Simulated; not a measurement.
AlN (P6_3mc), HSE06, rigid bands: band gap 5.54 eV, N_c = 4.19e18 cm⁻³ and N_v = 5.29e19 cm⁻³ at 300 K, conductivity masses along z (a = (3.11, 0.00, 0.00) Å; b = (-1.56, 2.70, 0.00) Å; c = (0.00, 0.00, 4.98) Å) of 0.301 mₑ (electrons) and 0.384 mₑ (holes). Take k_BT = 0.02585 eV.

**Question.** A film of it is 8 nm thick, with its normal along the direction named. Estimate the confinement energies in an infinite well.

**Answer.** ħ²π²/(2m t²) = 0.376 eV·nm²/(m/mₑ × t²) gives 19.5 meV for electrons and 15.3 meV for holes, so the gap would widen to about 5.57 eV. Finite barriers and nonparabolic bands lower this, and with several valleys or bands that share the same edge energy the heaviest mass along the normal sets the lowest level, not this average.

**Question.** Find the intrinsic carrier density and the intrinsic Fermi level.

**Answer.** n_i = √(N_c N_v) exp(−E_g/2k_BT) = 1.49e19 × exp(−107.15) = 4.4e-28 cm⁻³. The level lies (k_BT/2) ln(N_v/N_c) = 33 meV from mid-gap (positive towards the conduction band). Each 0.1 eV added to the gap lowers n_i by a factor of 6.9.

**Question.** What thermal injection velocity √(2k_BT/πm) limits a ballistic channel along the direction named?

**Answer.** 9.81e6 cm/s for electrons and 8.68e6 cm/s for holes, a ratio of √(m_h/m_e) = 1.13, for dilute carriers.

Rigid, parabolic bands with the computed gap; masses take one relaxation time for all states. Spin-orbit coupling is left out; where it splits the top of the valence band, N_v and the p-type Seebeck coefficient come out somewhat high without it. Geometry: cell and atoms relaxed with PBEsol.
